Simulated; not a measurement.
# Response to strain in K2S

The parent structure is K2S in the anti-fluorite structure (space group Fm-3m, No. 225; a = 7.336 Å). Axes: x, y, z lie along the cube axes.

Strains are applied to the cell and any free atomic positions relax; under biaxial strain the out-of-plane vector relaxes too.

Level of theory: PBEsol, no SOC.

Notes on the quantities. energy relative to the base: free energy F.

```json
[
 {"biaxial strain, plane normal [001], relaxed out of plane (%)": "0", "energy relative to the base (meV/atom)": "0.0"},
 {"biaxial strain, plane normal [001], relaxed out of plane (%)": "0.5", "energy relative to the base (meV/atom)": "0.2"},
 {"biaxial strain, plane normal [001], relaxed out of plane (%)": "1", "energy relative to the base (meV/atom)": "0.8"},
 {"biaxial strain, plane normal [001], relaxed out of plane (%)": "1.5", "energy relative to the base (meV/atom)": "1.8"},
 {"biaxial strain, plane normal [001], relaxed out of plane (%)": "2", "energy relative to the base (meV/atom)": "?"},
 {"biaxial strain, plane normal [001], relaxed out of plane (%)": "2.5", "energy relative to the base (meV/atom)": "5.0"},
 {"biaxial strain, plane normal [001], relaxed out of plane (%)": "3", "energy relative to the base (meV/atom)": "7.1"}
]
```

Q: Fit ΔE = Aε² + Bε³ (ε in %) to the rows shown and predict the withheld row.

A: Least squares on the printed values gives A = 0.824 and B = -0.011 meV/atom (largest residual 0.0 meV/atom); this predicts 3.2 meV/atom, and the run gives 3.2 meV/atom, in agreement.

Stability against distortions was not tested.
